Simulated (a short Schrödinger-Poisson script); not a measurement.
# MOS inversion layer, ZrO2 on p-type In0.53Ga0.47As

Structure: MOS inversion layer, ZrO2 on p-type In0.53Ga0.47As, at 300 K.

```tsv
layer	material	thickness (nm)	Na (cm⁻³)
1	ZrO2	7.4	-
2	In0.53Ga0.47As	620	4.2e17
```

Constants are typed, rounded textbook-type inputs, not results; the design itself was drawn at random and stands for no fabricated device. ZrO2: permittivity 25, conduction-band edge (eV) 1.91, gap (eV) 5.7, electron mass (mₑ) 0.3. In0.53Ga0.47As: permittivity 13.9, conduction-band edge (eV) 0, gap (eV) 0.74, Nv at 300 K (cm⁻³) 7.7e18.

Channel valleys (confinement mass, in-plane density-of-states mass, number): Γ 0.041, 0.041, 1. At the gate the conduction-band edge of layer 1 lies 2.14 eV − eVg above the Fermi level of the channel; the field vanishes at the back. Gaps are held at their typed values at every temperature. Mesh 0.03 nm at interfaces.

From a short Schrödinger-Poisson script (our own, NumPy): 1D Poisson equation in equilibrium, electrons quantum, Hartree plus LDA exchange-correlation (BenDaniel-Duke, 12 states a valley, the channel's in-plane mass for all, wave functions ending at the dielectric), parabolic valleys, classical holes, full ionisation, no traps, pinning or gate leakage.

```
Vg (V)  electrons (cm⁻²)  C (μF/cm²)  Γ E0 (meV)  Γ E1 (meV)
------  ----------------  ----------  ----------  ----------
0.2               3.32e6       0.260       305.4       424.8
0.25              1.56e7       0.250       265.2       389.5
0.3               7.53e7       0.241       224.6       353.5
0.35              3.70e8       0.234       183.3       316.7
0.4               1.85e9       0.234       141.6       279.3
0.45              9.31e9       0.259        99.7       241.6
0.5              4.30e10       0.381        59.1       205.3
0.55             1.49e11       0.628        23.9       174.5
0.6              3.44e11       0.837        -4.0       150.9
0.65             5.98e11       0.952       -27.0       132.1
0.7              8.83e11        1.01       -47.5       115.7
0.75             1.18e12        1.05       -66.7       100.4
0.8              1.49e12        1.07       -85.4        85.6
0.85             1.81e12        1.09      -103.7        71.1
0.9              2.14e12        1.10      -121.7        57.0
0.95             2.47e12        1.12      -139.4        43.3
1                2.80e12        1.14      -156.6        30.2
1.05             3.15e12        1.17      -173.3        17.9
```

Gate voltages with under 1e6 electrons/cm² are left out.

Subbands count from the Fermi level.

Above a few 1e12 electrons/cm² a light Γ valley is non-parabolic and upper valleys begin to fill, which the model leaves out.
